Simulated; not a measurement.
The reference is VBiO4 (space group I4_1/a, No. 88; a = 5.166 Å, c = 11.779 Å).

(Cell as relaxed with PBE.)

Levels (PAW): PBE (420 eV, spin-orbit coupling left out); r2SCAN (500 eV, no spin-orbit coupling).

Each level relaxes its own structure.

```csv
base,PBE,r2SCAN
volume per atom,13.10 Å³,12.70 Å³
lattice parameter a,5.166 Å,5.121 Å
band gap,2.25 eV,2.46 eV
```

Perturbation: a hydrostatic pressure of 9 GPa.

```csv
quantity,PBE,r2SCAN
c/a ratio,2.256,2.249
lattice parameter a,5.077 Å,5.041 Å
```

PBE's c/a ratio lies 0.007 above r2SCAN's; PBE's lattice parameter a lies 0.036 Å above r2SCAN's (0.7 %). Neither level is exact; r2SCAN is the comparison here, not a measurement.

Spin-orbit coupling, missing from the scalar runs, can matter with Bi. Load acts through the strain it causes; cell and atoms are relaxed under it. No phonon test of stability was made. No other phases were tried under pressure. Seeded moments were not kept for the base. The final runs are not spin-polarised.
